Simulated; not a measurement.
# By hand: formation energy of AlAs (wurtzite, P6₃mc) from the elements

We look at the formation energy of AlAs (wurtzite, P6₃mc) from the elements. Reaction: As (R-3m) + Al (fcc) → AlAs (wurtzite). Negative: the products are lower in energy. The value is per atom of the solid.

AlAs (wurtzite, P6₃mc), 4 atoms in the cell; this is a cell whose start was taken from, or built on, an entry of a structure database, and that this text hasn't matched to a measured one. Conventional cell: a = 3.995 Å, b = 3.995 Å, c = 6.573 Å, α = 90.00°, β = 90.00°, γ = 120.00°.

Method: PAW, neutral cells at 0 K with nuclei at rest, on structures from PBE+D3(BJ). The program runs with its PAW set soft_1. Other levels take these structures. The lattices are those relaxed with PBE+D3(BJ), so at other levels the solids can be strained, which adds to the spread. A dispersion term (D3(BJ), or D4 for r2SCAN) was computed beside these levels and is taken off wherever the name lacks it.

Total energies of the cells in eV, at zero smearing width. They compare only within one column; the weights balance every element.

| cell | atoms | weight | PBE | LDA |
|---|---|---|---|---|
| AlAs (wurtzite) | 4 | +1 | -10789.20364 | -10574.96480 |
| As (R-3m) | 2 | −1 | -9712.25527 | -9547.34846 |
| Al (fcc) | 1 | −2 | -537.49687 | -512.87863 |

PBE: (-10789.20364) − (-9712.25527) − 2 × (-537.49687) = -1.955 eV; dividing by 4 atoms gives -0.49 eV/atom.

LDA: (-10574.96480) − (-9547.34846) − 2 × (-512.87863) = -1.859 eV; dividing by 4 atoms gives -0.46 eV/atom.

What follows from the PBE value: A formula unit of AlAs has 2 atoms, so it forms with -0.4887 × 2 = -0.977 eV, or -94.3 kJ/mol at 96.485 kJ/mol per eV.
